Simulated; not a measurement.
Response to strain in CsSnI3

Take CsSnI3 in the cubic perovskite structure (space group Pm-3m, No. 221; a = 6.2713 Å) as the base. Axes: x, y, z lie along the cube axes.

Strains are applied to the cell and any free atomic positions relax; under stress the whole cell relaxes.

Computed with PBE, spin-orbit coupling left out.

Q: Only one of these has no band gap. Which?
A) tensor shear ε_xy = −1.29 %
B) uniaxial stress, 8 GPa compression along z
C) uniaxial strain ε_yy = +2.74 %
D) strain tensor (xx, yy, zz, yz, xz, xy) = (−0.91, −1.63, +2.14, −0.86, +1.06, −0.98) %

A: B, uniaxial stress, 8 GPa compression along z. Computed: uniaxial strain ε_yy = +2.74 %: 0.45 eV; uniaxial stress, 8 GPa compression along z: zero; tensor shear ε_xy = −1.29 %: 0.43 eV; strain tensor (xx, yy, zz, yz, xz, xy) = (−0.91, −1.63, +2.14, −0.86, +1.06, −0.98) %: 0.28 eV

The mesh was chosen for an insulator and is coarse for the gapless case. Spin-orbit coupling, missing from the scalar runs, can matter with I. Stability under load was not tested beyond the relaxation. All final runs are without spin polarisation. Many cubic perovskites are stable only at high temperature; tilts and polar distortions were not tested. A zero or small gap of CsSnI3 under uniaxial stress, 8 GPa compression along z and CsSnI3 under strain tensor (xx, yy, zz, yz, xz, xy) = (−0.91, −1.63, +2.14, −0.86, +1.06, −0.98) % can be the functional's error rather than a property of the material.
